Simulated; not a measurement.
HgSe, response to strain

The reference is HgSe in the zinc blende structure (space group F-43m, No. 216; a = 6.260 Å). Axes: x, y, z lie along the cube axes.

Strains are applied to the cell and any free atomic positions relax; under biaxial strain the out-of-plane vector relaxes too.

Computed with Kohn–Sham DFT with the PBE functional, run with PAW and 420 eV plane waves, no spin-orbit coupling.

Notes on the quantities. energy relative to the base: free energy F; pressure: mean of the normal stresses, compression positive.

```csv
change,energy relative to the base,pressure,volume per atom
base,0 meV/atom,0.0 GPa,30.66 Å³
"biaxial strain −3.00 %, plane normal [001], relaxed out of plane",+6.5 meV/atom,0.8 GPa,30.07 Å³
"biaxial strain −2.50 %, plane normal [001], relaxed out of plane",+4.5 meV/atom,0.6 GPa,30.18 Å³
"biaxial strain −1.50 %, plane normal [001], relaxed out of plane",+1.6 meV/atom,0.4 GPa,30.39 Å³
"biaxial strain −1.00 %, plane normal [001], relaxed out of plane",+0.7 meV/atom,0.2 GPa,30.48 Å³
"biaxial strain −0.50 %, plane normal [001], relaxed out of plane",+0.2 meV/atom,0.1 GPa,30.58 Å³
"biaxial strain +0.50 %, plane normal [001], relaxed out of plane",+0.2 meV/atom,-0.1 GPa,30.75 Å³
"biaxial strain +1.00 %, plane normal [001], relaxed out of plane",+0.7 meV/atom,-0.2 GPa,30.83 Å³
"biaxial strain +1.50 %, plane normal [001], relaxed out of plane",+1.5 meV/atom,-0.3 GPa,30.90 Å³
"biaxial strain +3.00 %, plane normal [001], relaxed out of plane",+5.9 meV/atom,-0.7 GPa,31.10 Å³
```

No phonon test of stability was made. The final runs are not spin-polarised.
